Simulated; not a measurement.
Structure of liquid or glassy (it is in mid-quench) Ti24Si24 (periodic cell): The frame is taken from the quench, at a set temperature of 1885 K (mean kinetic temperature of the ramp that ends there 1997 K), run with the CHGNet potential and a short-range wall. The volume is set by the preparation, not predicted. It is a model cell: composition and starting density were chosen by hand, and all elements were melted together. Levels lie close to the Fermi energy in this frame, and no moments were tried. The stretch lasted under a few ps.

```
TiSi
1.0
    9.18599     0.00000     0.00000
    0.00000     9.18599     0.00000
    0.00000     0.00000     9.18599
Ti Si
24 24
Direct
  0.24054   0.91495   0.88473
  0.60347   0.15813   0.26525
  0.22508   0.56504   0.24646
  0.53157   0.72694   0.89184
  0.03994   0.13299   0.90908
  0.32107   0.33214   0.50295
  0.36897   0.67171   0.58029
  0.62409   0.38387   0.64250
  0.25937   0.63452   0.93360
  0.89902   0.93818   0.37236
  0.37411   0.17639   0.78561
  0.35436   0.13084   0.11471
  0.54463   0.37806   0.95765
  0.15334   0.82729   0.36508
  0.63550   0.82825   0.53483
  0.88435   0.30507   0.41895
  0.82071   0.08832   0.65014
  0.14621   0.91986   0.62555
  0.97041   0.50930   0.01414
  0.57570   0.08543   0.95172
  0.60889   0.47619   0.33664
  0.96739   0.81011   0.04958
  0.67080   0.84967   0.14565
  0.89842   0.62669   0.30382
  0.39716   0.34900   0.21194
  0.46883   0.75570   0.32774
  0.04408   0.68237   0.81095
  0.88798   0.80150   0.63299
  0.76180   0.90565   0.83854
  0.57066   0.11211   0.58654
  0.46045   0.59191   0.13087
  0.09232   0.18122   0.68484
  0.13977   0.99968   0.16184
  0.78243   0.34224   0.16632
  0.76793   0.58785   0.80760
  0.08156   0.12414   0.45018
  0.84521   0.53751   0.54901
  0.35620   0.05192   0.43384
  0.45309   0.92920   0.68975
  0.37757   0.47257   0.75640
  0.13193   0.53810   0.49229
  0.07339   0.27611   0.19740
  0.11328   0.42821   0.71918
  0.83667   0.06080   0.13402
  0.71549   0.58971   0.09096
  0.82789   0.31677   0.89126
  0.23617   0.36615   0.97637
  0.39287   0.84903   0.12600
```

Computed with PBE, scalar-relativistic without spin-orbit coupling (plane waves to 420 eV, PAW). Sampling: one k-point at (1/4, 1/4, 1/4); Fermi-Dirac width 0.1 eV; no spin polarisation. One k-point is coarse where levels lie close to the Fermi energy, as here: forces can move by some tenths of an eV/Å on a denser mesh.

Problem. What static pressure (without the ions' kinetic part) does the frame have on this sampling and cutoff?

Solution. 1.49 GPa

Problem. Give the DFT forces beside those of the CHGNet potential, and the mean absolute difference of the components.

Solution. 
| atom | Fx | Fy | Fz | Fx CHGNet | Fy CHGNet | Fz CHGNet |
|---|---|---|---|---|---|---|
| Ti1 | 0.96 | 0.41 | 1.45 | 1.12 | 0.13 | 1.29 |
| Ti2 | -0.13 | -0.05 | 1.61 | 0.33 | -0.42 | 2.36 |
| Ti3 | -0.66 | -0.27 | 0.05 | -0.77 | -0.65 | -0.55 |
| Ti4 | 0.87 | -0.06 | -0.74 | 0.83 | 0.07 | -1.43 |
| Ti5 | -0.72 | -0.34 | 5.05 | -0.50 | -0.35 | 5.72 |
| Ti6 | 0.02 | -0.60 | -0.38 | 0.49 | -0.49 | -0.71 |
| Ti7 | -0.37 | 0.91 | -0.38 | -0.31 | 0.37 | -0.33 |
| Ti8 | 0.09 | -0.11 | 0.62 | 0.08 | -0.09 | 0.51 |
| Ti9 | 0.83 | -0.12 | 1.49 | 0.47 | -0.34 | 1.15 |
| Ti10 | -1.11 | -0.26 | 0.19 | -1.61 | 0.28 | -0.04 |
| Ti11 | -1.88 | 1.12 | -0.62 | -2.27 | 1.26 | -0.96 |
| Ti12 | -0.96 | -1.47 | -1.50 | -1.33 | -1.53 | -1.71 |
| Ti13 | 0.31 | 0.53 | 1.44 | 0.35 | 1.21 | 1.41 |
| Ti14 | 1.36 | -0.76 | 0.17 | 1.93 | -1.18 | -0.36 |
| Ti15 | 1.47 | -0.67 | -0.85 | 1.86 | -1.03 | -1.44 |
| Ti16 | 0.30 | -0.25 | -0.49 | -0.18 | -0.20 | -0.10 |
| Ti17 | 2.02 | 0.71 | -0.10 | 2.23 | 0.84 | 0.00 |
| Ti18 | 0.07 | -0.81 | 0.44 | 0.13 | -0.10 | 0.92 |
| Ti19 | 1.86 | -1.62 | -0.33 | 1.57 | -1.36 | 0.35 |
| Ti20 | 1.67 | -1.24 | -0.57 | 2.24 | -1.83 | -1.09 |
| Ti21 | -0.32 | 1.24 | 0.73 | -0.31 | 1.31 | 1.31 |
| Ti22 | -0.38 | -0.10 | 0.84 | 0.24 | 0.37 | 0.54 |
| Ti23 | -0.50 | 0.26 | 1.06 | -0.13 | 0.03 | 1.23 |
| Ti24 | 0.55 | 0.59 | -0.38 | 0.31 | 0.11 | -0.06 |
| Si25 | 0.37 | 1.57 | 1.76 | 0.13 | 2.15 | 1.88 |
| Si26 | 0.00 | -1.04 | 3.02 | 0.03 | -1.65 | 3.91 |
| Si27 | -1.40 | 1.59 | -1.86 | -1.31 | 1.26 | -1.70 |
| Si28 | 1.25 | 0.16 | -1.25 | 0.80 | -0.12 | -1.00 |
| Si29 | -0.26 | -0.71 | 1.20 | -0.44 | -1.07 | 1.76 |
| Si30 | -0.21 | 1.51 | -1.51 | -0.61 | 2.35 | -2.03 |
| Si31 | 0.40 | 0.08 | -1.56 | 0.71 | -0.09 | -1.39 |
| Si32 | 0.79 | 0.52 | -2.68 | 1.33 | 1.18 | -2.85 |
| Si33 | -1.98 | -0.18 | -1.04 | -2.13 | 0.04 | -0.67 |
| Si34 | 0.27 | -0.03 | -1.06 | 0.63 | 0.29 | -0.83 |
| Si35 | 0.02 | -0.58 | 0.39 | -0.13 | -0.58 | 0.00 |
| Si36 | 0.67 | -0.25 | -1.32 | 1.12 | -0.59 | -2.15 |
| Si37 | -1.31 | 0.41 | 0.90 | -0.70 | 0.77 | 0.63 |
| Si38 | -0.12 | -0.47 | -0.57 | -0.20 | -0.12 | -0.42 |
| Si39 | -2.27 | -1.45 | 2.01 | -2.92 | -1.66 | 2.54 |
| Si40 | 1.10 | -0.94 | -0.29 | 1.16 | -1.36 | 0.05 |
| Si41 | -1.29 | 1.32 | -0.85 | -2.01 | 0.92 | -0.83 |
| Si42 | 0.39 | -0.01 | -0.27 | 0.46 | 0.12 | -0.71 |
| Si43 | 0.37 | 0.85 | 1.21 | 0.46 | 1.02 | 1.56 |
| Si44 | 0.39 | 0.92 | -1.03 | 0.71 | 1.11 | -0.97 |
| Si45 | 0.54 | 0.36 | -0.60 | 0.62 | 0.16 | -0.57 |
| Si46 | -1.36 | -1.13 | -1.03 | -1.90 | -0.83 | -1.03 |
| Si47 | -0.21 | -0.60 | 0.74 | -0.36 | -1.09 | 0.57 |
| Si48 | -1.48 | 1.07 | -3.11 | -2.18 | 1.40 | -3.77 |
(forces in eV/Å)
Mean absolute difference 0.325 eV/Å against an r.m.s. DFT component of 1.11 eV/Å.
